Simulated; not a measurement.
# Response to strain in GeSb2Te4

Start from GeSb2Te4 (space group R-3m, No. 166; a = 4.2480 Å, c = 40.1920 Å (hexagonal axes)). This is an ordered model, with Ge in the middle layer of each seven-layer block and Sb in the two outer cation layers; real crystals mix Ge and Sb on these sites. Axes: x lies along a and z along c of the hexagonal cell.

Strains are applied to the cell and any free atomic positions relax. Under the uniaxial strain, the other cell strains are held at zero.

Computed with PBE-D3(BJ), without spin-orbit coupling.

Notes on the quantities. pressure: mean of the normal stresses, compression positive.

| variant | band gap | largest internal atomic displacement | pressure | shortest interatomic distance |
|---|---|---|---|---|
| base | 0.10 eV | – | 0.0 kbar | 2.965 Å |
| isotropic strain +1.18 % | 0.22 eV | 0.059 Å | -12.6 kbar | 2.998 Å |
| uniaxial strain ε_zz = +3.36 % | 0.30 eV | 0.108 Å | -9.3 kbar | 2.984 Å |
| tensor shear ε_xz = −3.39 % | 0.07 eV | 0.273 Å | 6.8 kbar | 2.914 Å |

With Sb and Te present, leaving out spin-orbit coupling can change the band edges. Whether these cells are dynamically stable was not tested. The program warned that a D3 coordination switch lies within reach, so dispersion energies are less smooth here. The zero or small gap of GeSb2Te4 can change with the level of theory.
